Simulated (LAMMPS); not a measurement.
SiO2 (quartz) at 300 K and zero pressure, started from the crystal, with several potentials, in cells of their own sizes.

Potentials compared:
- SiO.1990.vashishta: classical MD, pair style vashishta, file SiO.1990.vashishta (LAMMPS); P. Vashishta, R. K. Kalia, J. P. Rino, and I. Ebbsjo, Phys. Rev. B 41, 12197 (1990).
- SiO.1994.vashishta: classical MD, pair style vashishta, file SiO.1994.vashishta (LAMMPS); Nakano, Kalia, and Vashishta, J. Non-Crystal. Solids, v. 171, p. 157 (1994)
- SiO.1997.vashishta: classical MD, pair style vashishta, file SiO.1997.vashishta (LAMMPS); Broughton, Meli,Vashishta,and Kalia, Phys Rev B, v. 56, p. 611 (1997)
- SiO.tersoff: classical MD, pair style tersoff, file SiO.tersoff (LAMMPS); S. Mumetoh et al, Comp Mat Sci, 39, 334-339 (2007)
- ionic pair potential bks1990: classical MD, Buckingham potential of van Beest, Kramer and van Santen, Phys. Rev. Lett. 64, 1955 (1990), used with rigid ions (no shells), PPPM sums, short-range terms cut at 10 Å, modified for these runs by an r^-4 repulsive force inside the short-range force's maximum (LAMMPS)

| potential | state | volume | first peak of g(r), O-Si | coordination number of O by Si | mean phonon frequency | rough cost (ms per atom and simulated ps) |
|---|---|---|---|---|---|---|
| ionic pair potential bks1990 | crystal; no diffusion seen in 21 ps | 12.945 ± 0.002 Å³/atom | 1.61 Å, height 26.1 | 2.00 (counted to 2.22 Å) | 18.6 THz | 3 to 10 |
| SiO.tersoff | crystal; no diffusion seen in 30 ps | 13.8442 ± 0.0007 Å³/atom | 1.65 Å, height 27.4 | 2.00 (counted to 2.26 Å) | 17.0 THz | 0.3 to 1 |
| SiO.1990.vashishta | crystal; no diffusion seen in 30 ps | 12.0177 ± 0.0004 Å³/atom | 1.61 Å, height 26.1 | 2.00 (counted to 2.22 Å) | 20.5 THz | 3 to 10 |
| SiO.1994.vashishta | crystal; no diffusion seen in 30 ps | 13.2458 ± 0.0004 Å³/atom | 1.62 Å, height 29.9 | 2.00 (counted to 2.22 Å) | 19.3 THz | 3 to 10 |
| SiO.1997.vashishta | crystal; no diffusion seen in 30 ps | 13.030 ± 0.002 Å³/atom | 1.60 Å, height 15.1 | 2.00 (counted to 2.34 Å) | 9.6 THz | 1 to 3 |

Costs are rough: whole-run CPU time with set-up and analysis, from shared machines, in bands a factor of about three wide.

States go by the mean squared displacement: a species diffuses where it passes 1.5 Å², still rises and gives D over 1e-6 cm²/s; a crystal has left its structure where atoms lie 0.35 Å off their sites on average or a cubic box changes its shape by 3 %, or the axial ratios of another lie 8 % off the starting cell's, which the potential's own relaxation can also do.

Uncertainties are statistical and leave out the potential's own error.
